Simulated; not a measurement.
Band offset of InP/ZnSe (110) on InP by the potential line-up, from a (110) superlattice of 7 layers of InP and 7 of ZnSe (both in the zinc blende type), in-plane lattice that of InP; the cell holds In7P7Zn7Se7. The bulk edges of ZnSe are also those of a crystal stretched in-plane to InP and relaxed along the normal, so its gap isn't that of unstrained ZnSe. Offsets are the edge of ZnSe less that of InP.

Levels used, each named beside its values: PBE (plane waves to 420 eV, PAW); HSE06 (plane waves to 420 eV, PAW). Geometries and values that name no level are of the first. Spin–orbit coupling is left out; PBE gaps are too small against experiment. Its k-point mesh 6×4×1, Fermi–Dirac width 0.01 eV. HSE06 ran on meshes of its own (5×4×5); its edges and gaps are taken over the mesh and over extra points off it, mostly where PBE has its edges.

```tsv
quantity (eV)	InP	ZnSe
valence edge over the bulk's mean potential (HSE06)	2.807	0.541
conduction edge over the same (HSE06)	3.991	2.309
```

In the superlattice the mean electrostatic potential energy in ZnSe lies +1.807 eV against that in InP (PBE).

Q: Work out the offsets and the type of alignment.

A: Valence: 0.541 − (2.807) + (+1.807) = -0.46 eV. Conduction: 2.309 − (3.991) + (+1.807) = +0.13 eV. The junction is type I (straddling).
